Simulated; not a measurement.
# P, alloy series

Start from P in the black-P type structure (space group Cmce, No. 64; layered, stacked along the Cartesian y axis).

```
CELL_PARAMETERS angstrom
      1.65108    -5.34538     0.00000
      1.65108     5.34538     0.00000
      0.00000     0.00000     4.46666
ATOMIC_POSITIONS crystal
  P  0.40092 0.59908 0.58510
  P  0.59908 0.40092 0.41490
  P  0.90092 0.09908 0.91490
  P  0.09908 0.90092 0.08510
```

The other end (x = 1) is Bi (space group Cmce, No. 64; a model cell, its experimental status unchecked; layered, stacked along the Cartesian y axis): 35.31 Å³/atom, gap zero; this end may not be an ambient phase.

Bi replaces a fraction x of P; each row is one arrangement (x, atoms in the cell, starting space group or random), fully relaxed.

All numbers come from r2SCAN+rVV10 (plane waves to 500 eV, PAW, spin-orbit coupling left out).

```
Bi fraction x         volume per atom (Å³/atom)
--------------------  -------------------------
0                                        19.711
0.375 (Pm, 8 atoms)                      24.616
0.5 (Pm, 8 atoms)                             ?
0.75 (P2_1, 8 atoms)                     31.148
1                                        35.314
```

**Question.** Fit V(x) = (1 − x) V(0) + x V(1) − b x(1 − x) with the ends held (b = 0 is Vegard's rule) to the rows shown and predict the withheld row.

**Answer.** Least squares on the printed values gives b = 3.01 Å³/atom (largest residual 0.300 Å³/atom). At x = 0.5 this predicts 26.759 Å³/atom, where the straight line alone gives 27.512 Å³/atom; the run gives 27.088 Å³/atom, 0.329 above the fit. The rows don't all keep one structure, so b only describes these cells and is not the bowing of a single alloy phase.

These are small ordered cells, not random alloys; other orderings at the same x differ. With Bi present, leaving out spin-orbit coupling can change the band edges. Stability against distortions was not tested. All final runs are without spin polarisation. Bi changed shape or symmetry markedly on relaxing and may have left the parent's structure type. Under x(Bi) = 0.5, 8 atoms, Pm and x(Bi) = 0.75, 8 atoms, P2_1 the cell changed shape so far that it is another structure. Gaps under 0.05 eV, about the width of the smearing, are given as zero. This is not the structure that Bi has at room temperature and ambient pressure. A zero or small gap of Bi3P5, P and Bi3P can be the functional's error rather than a property of the material.

The program is a first-principles code.
